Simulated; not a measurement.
```xyz
14
Lattice="4.4257 0.0000 0.0000 -2.2129 3.8328 0.0000 0.0000 0.0000 25.3320" Properties=species:S:1:pos:R:3 pbc="T T T"
Hg     0.0000     0.0000     0.0015
Se     0.0000     0.0000     2.7201
Hg     0.0000     5.1104     3.6217
Se     0.0000     5.1104     6.3333
Hg     0.0000     2.5552     7.2351
Se     0.0000     2.5552     9.9477
Hg     0.0000     0.0000    10.8514
Se     0.0000     0.0000    13.5709
Hg     0.0000     2.5552    14.4747
Se     0.0000     2.5552    17.1935
Hg     0.0000     0.0000    18.0950
Se     0.0000     0.0000    20.8064
Hg     0.0000     5.1104    21.7101
Se     0.0000     5.1104    24.4297
```

Calculation: PBE (plane waves to 420 eV, PAW). No spin–orbit coupling; with elements this heavy it can move edges by tenths of an eV. Its k-point mesh 12×12×2, Fermi–Dirac width 0.01 eV.

Which polytype is this, and how does it compare with the cubic form?

HgSe 7H (hcchhch), stacking ACBABAC, hexagonality 57 %, space group P3m1 (a stacking that need not occur in nature); +3.4 meV/atom against 3C, layer spacing over a = 0.8177 (ideal 0.8165).
